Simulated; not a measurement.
Consider the formation energy of CuI (CsCl type, Pm-3m) from the elements. Reaction: I (Cmce) + Cu (fcc) → CuI (CsCl type). Negative: the products are lower in energy. The value is per atom of the solid.

CuI (CsCl type, Pm-3m), 2 atoms in the cell; this is a structure built by hand that this text hasn't matched to a measured one; metallic (partly filled levels) with PBE; spin state with PBE: run without spin, k-point mesh 10×10×10 on the run's own vectors.
```xyz
2
Lattice="3.5656 0.0000 0.0000 0.0000 3.5656 0.0000 0.0000 0.0000 3.5656" Properties=species:S:1:pos:R:3 pbc="T T T"
Cu     0.0000     0.0000     0.0000
I      1.7828     1.7828     1.7828
```

I (Cmce), 4 atoms in the cell, k-point mesh 10×10×4 on the run's own vectors. Conventional cell: a = 7.3477 Å, b = 4.4864 Å, c = 9.6503 Å, α = β = γ = 90.00°.

Cu (fcc, Fm-3m), 1 atom in the cell; spin state with PBE: run without spin, k-point mesh 28×28×28 on the run's own vectors. Conventional cell: a = b = c = 3.563 Å, α = β = γ = 90.00°.

Computed with an electronic-structure code (plane waves, PAW), the program's default PAW set, cutoff 420 eV, 500 eV for r2SCAN. The structures are at rest with PBE+D3(BJ); other levels are single points on them. HSE06 runs on coarser k-point meshes, mended by the PBE difference between the two meshes. Some cells are metallic or hold partly filled levels, where a hybrid on a coarse mesh is less sure. Neutral cells; Fermi-Dirac smearing of at most 0.10 eV in the solids, energies taken to zero width. The lattices are those relaxed with PBE+D3(BJ), so at other levels the solids can be strained, which adds to the spread. A dispersion term (D3(BJ), or D4 for r2SCAN) was computed beside these levels and is taken off wherever the name lacks it. Static lattices, no vibrational contributions. Spin-orbit coupling is left out. The d electrons get no Hubbard U.

What value does r2SCAN give?

0.57 eV/atom, for I (Cmce) + Cu (fcc) → CuI (CsCl type).

What do the other levels give, and how wide is the spread?


```json
[
 {"Level": "PBE+D3(BJ)", "value (eV/atom)": "0.61", "less r2SCAN": "0.04"},
 {"Level": "r2SCAN+D4", "value (eV/atom)": "0.58", "less r2SCAN": "0.01"},
 {"Level": "HSE06", "value (eV/atom)": "0.32", "less r2SCAN": "-0.25"}
]
```

The levels shown span 0.29 eV/atom, from HSE06 (0.32) to PBE+D3(BJ) (0.61).

The program is a quantum-chemistry and plane-wave code.
